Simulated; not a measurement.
Results of r²SCAN (PAW) for chalcopyrite LiInTe2.

Numerical settings: plane-wave cutoff 560 eV, 8×8×8 k mesh, Fermi–Dirac smearing 0.01 eV, scalar-relativistic PAW data made under PBE.

On both sides of the equilibrium volume: at 32.716 Å³/atom the pressure is 0.55 GPa and the direct gap at Γ 1.960 eV; at 34.051 Å³/atom they are -0.50 GPa and 1.864 eV. The fitted bulk modulus is 25.9 GPa.

Task: Work out the volume deformation potential of this gap and its pressure coefficient, in two ways.

Result: a_V = dE_g/d ln V = (1.864 − 1.960)/ln(34.051/32.716) = -2.40 eV. Since dP = −B d ln V, dE_g/dP = −a_V/B = 93 meV/GPa. Straight from the pressures: (1.960 − 1.864)/(0.55 − (-0.50)) = 91 meV/GPa. At this level and over this range the gap at Γ widens under pressure.

Spin–orbit coupling is not included; with these elements it can move the gap by several tenths of an eV or more.

Note: the bulk modulus comes from volumes at which shape and atoms were relaxed.
